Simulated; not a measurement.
## Pressure series in Na2S

The reference is Na2S in the anti-fluorite structure (space group Fm-3m, No. 225; a = 6.568 Å).

Cell and atoms are relaxed at each pressure.

Computed with PBE (plane waves to 420 eV, PAW, scalar-relativistic without spin-orbit coupling).

```json
[
 {"pressure (GPa)": "-2", "volume per atom (Å³/atom)": "25.717"},
 {"pressure (GPa)": "-1", "volume per atom (Å³/atom)": "24.543"},
 {"pressure (GPa)": "0", "volume per atom (Å³/atom)": "23.611"},
 {"pressure (GPa)": "0.3", "volume per atom (Å³/atom)": "23.366"},
 {"pressure (GPa)": "0.7", "volume per atom (Å³/atom)": "23.058"},
 {"pressure (GPa)": "1.5", "volume per atom (Å³/atom)": "22.497"},
 {"pressure (GPa)": "3", "volume per atom (Å³/atom)": "?"},
 {"pressure (GPa)": "5", "volume per atom (Å³/atom)": "20.661"},
 {"pressure (GPa)": "10", "volume per atom (Å³/atom)": "18.928"}
]
```

Task: Fit the third-order Birch–Murnaghan form P(V) = (3B₀/2)[(V₀/V)^(7/3) − (V₀/V)^(5/3)]·[1 + (3/4)(B₀′ − 4)((V₀/V)^(2/3) − 1)] (squares taken in P) to the rows shown and predict the withheld row.

Result: Least squares on the printed values gives V₀ = 23.611 Å³/atom, B₀ = 28.1 GPa, B₀′ = 4.3; this predicts 21.615 Å³/atom, and the run gives 21.609 Å³/atom, 0.006 lower.

Load acts through the strain it causes; cell and atoms are relaxed under it. No phonon test of stability was made. Competing high-pressure phases were not computed.

The program is a code for electronic structure.
